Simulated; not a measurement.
A structure of Co-slab on WSe2 (a run towards one local minimum of the spacing) (WSe2 trigonal-prismatic (1H); layers strained to one cell; started ferromagnetic) off equilibrium:

```xyz
40
Lattice="6.5710 0.0000 0.0000 -3.2855 5.6906 0.0000 0.0000 0.0000 30.2450" Properties=species:S:1:pos:R:3 pbc="T T T"
Se     1.6427     0.9484     9.0000
Se     0.0000     3.7937     9.0000
Se     4.9282     0.9484     9.0000
Se     3.2855     3.7937     9.0000
W      0.0000     1.8969    10.6800
W     -1.6427     4.7422    10.6800
W      3.2855     1.8969    10.6800
W      1.6427     4.7422    10.6800
Se     1.6427     0.9484    12.3600
Se     0.0000     3.7937    12.3600
Se     4.9282     0.9484    12.3600
Se     3.2855     3.7937    12.3600
Co     2.8161     4.3357    15.2600
Co     5.6322     1.0839    15.2600
Co    -1.4081     3.5228    15.2600
Co     1.4081     0.2710    15.2600
Co     0.9387     2.7098    15.2600
Co     0.4693     5.1486    15.2600
Co     3.2855     1.8969    15.2600
Co     1.8774     5.4196    17.2550
Co     4.6935     2.1679    17.2550
Co    -2.3468     4.6067    17.2550
Co     0.4694     1.3549    17.2550
Co     0.0000     3.7937    17.2550
Co     2.8161     0.5420    17.2550
Co     2.3468     2.9808    17.2550
Co     2.8161     4.3357    19.2500
Co     5.6322     1.0839    19.2500
Co    -1.4081     3.5228    19.2500
Co     1.4081     0.2710    19.2500
Co     0.9387     2.7098    19.2500
Co     0.4693     5.1486    19.2500
Co     3.2855     1.8969    19.2500
Co     1.8774     5.4196    21.2450
Co     4.6935     2.1679    21.2450
Co    -2.3468     4.6067    21.2450
Co     0.4694     1.3549    21.2450
Co     0.0000     3.7937    21.2450
Co     2.8161     0.5420    21.2450
Co     2.3468     2.9808    21.2450
```
Starting moments (μB, in the order of the record's atoms Se Se Se Se W W W W Se Se Se Se Co Co Co Co Co Co Co Co Co Co Co Co Co Co Co Co Co Co Co Co Co Co Co Co Co Co Co Co): 0.0 0.0 0.0 0.0 0.0 0.0 0.0 0.0 0.0 0.0 0.0 0.0 1.7 1.7 1.7 1.7 1.7 1.7 1.7 1.7 1.7 1.7 1.7 1.7 1.7 1.7 1.7 1.7 1.7 1.7 1.7 1.7 1.7 1.7 1.7 1.7 1.7 1.7 1.7 1.7.

The numbers are results of PBE+D3(BJ) (plane waves to 420 eV, PAW), not measurements. Scalar-relativistic, without spin–orbit coupling. Its k-point mesh 6×6×1, Fermi–Dirac width 0.05 eV. A dipole correction is on.

Q: What forces act on the atoms (eV/Å, in the order given)?

A: 
```csv
atom,Fx,Fy,Fz
Se1,-0.002,-0.006,-0.103
Se2,0.000,0.000,-0.111
Se3,0.006,0.002,-0.103
Se4,-0.004,0.004,-0.103
W5,-0.002,-0.015,-0.016
W6,-0.012,0.009,-0.016
W7,0.000,0.000,0.098
W8,0.014,0.006,-0.016
Se9,-0.078,-0.109,0.518
Se10,0.000,0.000,0.492
Se11,0.133,-0.013,0.518
Se12,-0.055,0.122,0.518
Co13,0.100,-0.142,-0.034
Co14,-0.173,-0.016,-0.034
Co15,0.089,-0.010,0.283
Co16,0.073,0.158,-0.034
Co17,-0.035,0.082,0.283
Co18,-0.053,-0.072,0.283
Co19,0.000,0.000,0.401
Co20,0.014,-0.016,-0.640
Co21,-0.001,0.005,-0.635
Co22,0.007,0.020,-0.640
Co23,-0.021,-0.004,-0.640
Co24,0.000,0.000,-0.655
Co25,0.005,-0.002,-0.635
Co26,-0.004,-0.003,-0.635
Co27,0.002,0.002,0.554
Co28,0.001,-0.003,0.554
Co29,-0.002,-0.003,0.555
Co30,-0.003,0.001,0.554
Co31,0.004,0.000,0.555
Co32,-0.002,0.003,0.555
Co33,0.000,0.000,0.540
Co34,-0.003,0.000,-0.318
Co35,0.001,0.000,-0.313
Co36,0.002,-0.003,-0.318
Co37,0.002,0.003,-0.318
Co38,0.000,0.000,-0.314
Co39,0.000,-0.001,-0.313
Co40,-0.001,0.001,-0.313
```
